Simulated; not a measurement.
**MoN, pressure series**

Consider MoN in the rock salt structure (space group Fm-3m, No. 225; a model cell, its experimental status unchecked).

```yaml
crystal:
  lattice:
    - [0.00000, 2.16786, 2.16786]
    - [2.16786, 0.00000, 2.16786]
    - [2.16786, 2.16786, 0.00000]
  atoms:
    - { symbol: N, position: [0.00000, 0.00000, 0.00000] }
    - { symbol: Mo, position: [0.50000, 0.50000, 0.50000] }
```

Cell and atoms are relaxed at each pressure.

Computed with Kohn–Sham DFT with the PBE functional, run with PAW and 420 eV plane waves, no spin-orbit coupling.

Notes on the quantities. enthalpy: H = E + PV relative to the base's energy.

```tsv
case	lattice parameter a	enthalpy
base	4.336 Å	–
pressure −2 GPa	4.345 Å	-0.13 eV/atom
pressure −1 GPa	4.340 Å	-0.06 eV/atom
pressure 0.3 GPa	4.334 Å	+0.02 eV/atom
pressure 0.7 GPa	4.333 Å	+0.04 eV/atom
pressure 1.5 GPa	4.329 Å	+0.10 eV/atom
pressure 3 GPa	4.323 Å	+0.19 eV/atom
pressure 5 GPa	4.314 Å	+0.32 eV/atom
pressure 7.5 GPa	4.304 Å	+0.47 eV/atom
pressure 10 GPa	4.294 Å	+0.63 eV/atom
```

Load acts through the strain it causes; cell and atoms are relaxed under it. Stability against distortions was not tested. Competing high-pressure phases were not computed. All final runs are without spin polarisation. An odd electron count without spin: MoN.
